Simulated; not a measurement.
Start from PbClF (space group P4/nmm, No. 129; a = 4.0684 Å, c = 7.1929 Å).

It is then changed as follows: every lattice vector is stretched by 0.53 %; the atoms relax in the strained cell.

Levels (PAW): PBEsol (420 eV, spin-orbit coupling left out); PBEsol+SOC (420 eV, spin-orbit coupling included).

The geometry is relaxed with PBEsol.

| Quantity | Value |
|---|---|
| PBEsol hole mass | 1.3 mₑ along k, 1.6 mₑ across (at Z) |
| PBEsol electron mass | 0.32 mₑ along k, 0.51 mₑ across (at Z) |
| PBEsol lowest conduction level above the VBM at special points | Z 3.33 eV; R 4.14 eV; Γ 4.36 eV; X 4.36 eV |
| PBEsol pressure | -0.87 GPa |

### Question
How does going to PBEsol+SOC change the hole mass, electron mass, lowest conduction level above the VBM at special points and pressure?

### Answer
The hole mass goes from 1.3 mₑ along k, 1.6 mₑ across (at Z) to 1.3 mₑ along k, 1.7 mₑ across (at Z); the electron mass becomes 0.34 mₑ along k, 0.60 mₑ across (at Z) (PBEsol: 0.32 mₑ along k, 0.51 mₑ across (at Z)); the lowest conduction level above the VBM at special points goes from Z 3.33 eV; R 4.14 eV; Γ 4.36 eV; X 4.36 eV to Z 3.03 eV; R 3.62 eV; Γ 3.97 eV; X 3.79 eV; the pressure drops by 0.13 GPa to -1.00 GPa.

Single points use the geometry relaxed with PBEsol. The spin-orbit shifts are approximate. Spin-orbit coupling, missing from the scalar runs, can matter with Pb. The levels and masses belong to the bands next to the band gap. Masses are band curvatures over ±0.01 Å⁻¹ around the edge. Along k means along the line from Γ to the band edge. Stability against distortions was not tested.
